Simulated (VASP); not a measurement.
# HgSe: transverse stress against strain

HgSe (zinc blende, F-43m, 28.982 Å³/atom and stress up to 0.04 GPa in the relaxed cell, cube axes along x, y and z) under a strain ε along a cube axis (axis z), the other axes held. PBEsol in VASP (plane waves, PAW), 480 eV, 10×10×10 Γ-centred mesh, Methfessel-Paxton smearing 0.10 eV; ions are relaxed, or left where forces stay under 0.02 eV/Å, within the symmetry of each cell. Stress is positive for a compressed cell.

Here s stands for strain and y for stress xx.

```
strain (%)  stress xx (GPa)
----------  ---------------
-3.00                     ?
-1.50                  0.77
-1.00                  0.52
-0.50                  0.27
0.00                   0.04
0.50                  -0.20
1.00                  -0.42
1.50                  -0.63
```

Taking a straight line for y over the 7 complete rows: Means: s 0, y 0.050. About the means, the sum of products is -3.2750 and the sum of squares of s is 7.0000; the slope is their ratio. Least squares gives y = 0.050 - 0.4679·s. Residuals (row less fit): 0.018, 0.002, -0.014, -0.010, -0.016, -0.002, 0.022; standard error 0.017 (degrees of freedom: 5). The slope gives the elastic constant C12 = 46.8 ± 0.6 GPa (± standard error of the fit, which holds the terms cut off).

What does the fit predict for y at s = -3.00, and how far is the calculated value from it?

y = 0.050 - 0.4679 × (-3.0) = 1.454 GPa. The calculation gives 1.59 GPa, 0.136 GPa above the prediction (6.1 % of the range of y in the table). The row lies outside the fitted rows, so this is an extrapolation. From the scatter of the fitted rows alone, a prediction at this place has a standard error of 0.026 GPa, so the miss is 5.2 times that.

A polynomial of degree 2 through the 12 other runs of the series gives 1.59 there, so most of the miss is curvature that the fit leaves out. This level leaves no gap over 0.05 eV at strain -1.50, -1.00, -0.50, 0.00, 0.50, 1.00, 1.50 %. Spin-orbit coupling is left out, which can shift these values for the heavy elements here. Rows are the converged runs of the series near zero and its far end, less any whose ions stayed unrelaxed beside relaxed ones; series whose fitted rows scatter by over a few per cent of the range, as at a crossing or softening among them, aren't shown in this form. Most that stay on the fit to the last digits aren't either.
